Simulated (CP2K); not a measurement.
CP2K 2026.2, DFT, PBE, Gaussian and plane waves, DZVP-MOLOPT bases, GTH-PBE potentials: a series of growing systems, each on 32 ranks. The k mesh (Γ point only) and basis are held over the series and aren't claimed converged, least of all for the small cells.

| Item | Value |
|---|---|
| SCF method | orbital transformation (no DIAGONALIZATION or MIXING section) |
| task | scf |
| basis | Mo=DZVP-MOLOPT-SR-GTH-q14 S=DZVP-MOLOPT-SR-GTH-q6 |
| GLOBAL/RUN_TYPE | ENERGY_FORCE |
| GLOBAL/PRINT_LEVEL | LOW |
| QS/METHOD | GPW |
| QS/EPS_DEFAULT | 1e-12 |
| MGRID/CUTOFF | 400 Ry |
| MGRID/REL_CUTOFF | 50 Ry |
| SCF/SCF_GUESS | ATOMIC |
| SCF/EPS_SCF | 1e-06 |
| SCF/MAX_SCF | 25 |
| SCF/OT/MINIMIZER | DIIS |
| SCF/OT/PRECONDITIONER | FULL_SINGLE_INVERSE |
| SCF/OUTER_SCF/MAX_SCF | 12 |
| SCF/OUTER_SCF/EPS_SCF | 1e-06 |
| GLOBAL/PREFERRED_DIAG_LIBRARY | ELPA (default) |
| SCF/OT/ALGORITHM | STRICT (default) |
| SCF/OT/N_HISTORY_VEC | 7 (default) |
| MGRID/NGRIDS | 4 (default) |

It runs on a single node (AMD EPYC (Zen 5), 96 cores on 1 socket, no SMT, 12 L3 cache groups; 94 cores' worth of CPU time may be used).

Wall times, medians of two to five repeats, each run alone on the node (launch to exit). Processes are pinned to neighbouring cores unless said otherwise. The build: conda-forge: MPICH, OpenMP, OpenBLAS, FFTW, ScaLAPACK, ELPA, COSMA, DBCSR on BLAS; another build can shift the numbers. Scratch files lie in a memory file system.

Measured:

```tsv
system	basis functions	SCF steps (line-search steps included)	wall time	peak memory
MoS2 sheet, 2x2, atoms displaced (Mo4S8), 12 atoms	208	80	9.83 s	6.6 GiB
MoS2 sheet, 3x3, atoms displaced (Mo9S18), 27 atoms	468	69	17.8 s	7.8 GiB
MoS2 sheet, 4x4, atoms displaced (Mo16S32), 48 atoms	832	58	28.1 s	9.5 GiB
```

Still to run:

```csv
system,basis functions
"MoS2 sheet, 5x5, atoms displaced (Mo25S50), 75 atoms",1300
"MoS2 sheet, 6x6, atoms displaced (Mo36S72), 108 atoms",1872
```

Task: Estimate time and memory of the remaining systems.

Result: The two largest measured give a power of ln(28.1/17.8) / ln(48/27) = 0.79 in the count of atoms; the table sets what it predicts beside the runs.

| system | time by that power | SCF steps (line-search steps included) | wall time | peak memory |
|---|---|---|---|---|
| MoS2 sheet, 5x5, atoms displaced (Mo25S50), 75 atoms | 40 s | 60 | 44.3 s | 11 GiB |
| MoS2 sheet, 6x6, atoms displaced (Mo36S72), 108 atoms | 53 s | 79 | 83.6 s | 14 GiB |

From the smallest system to the largest the time grows as the power 1.0 of the count of atoms; from one size to the next the powers are 0.7, 0.8, 1.0, 1.7. They mix the cost of an SCF step with the number of steps, which doesn't follow size: it falls from 80 to 58 over the measured systems, which lowers the fitted power, and rises from 60 to 79 between the last two, which accounts for much of the 1.7.
